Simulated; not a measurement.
Where the default PAW files enter, the runs use the earlier of the program's two default sets.

# Evanescent states of MoSe2 (P6_3/mmc, 6 atoms a cell, 19.7 Å³ an atom) along the normal of (111)

Method: PBEsol (plane waves, PAW).

The gap is the functional's own, uncorrected, and κ follows it; spin-orbit coupling is left out.

Energies count from the valence-band top; κ is the least over a 6×4 mesh across the current.

```
E (eV)     κ (1/Å)  where
------  ----------  -----
0.03         0.077      Γ
0.09         0.134      Γ
0.15         0.174      Γ
0.21    (withheld)      Γ
0.27    (withheld)  off Γ
0.33    (withheld)  off Γ
0.39    (withheld)  off Γ
0.45    (withheld)  off Γ
0.51    (withheld)  off Γ
0.57         0.124  off Γ
0.63         0.094  off Γ
0.69         0.045  off Γ
```

Task: What belongs in the gaps?

Result: 
- 0.21, κ (1/Å): 0.207
- 0.27, κ (1/Å): 0.205
- 0.33, κ (1/Å): 0.193
- 0.39, κ (1/Å): 0.180
- 0.45, κ (1/Å): 0.165
- 0.51, κ (1/Å): 0.146
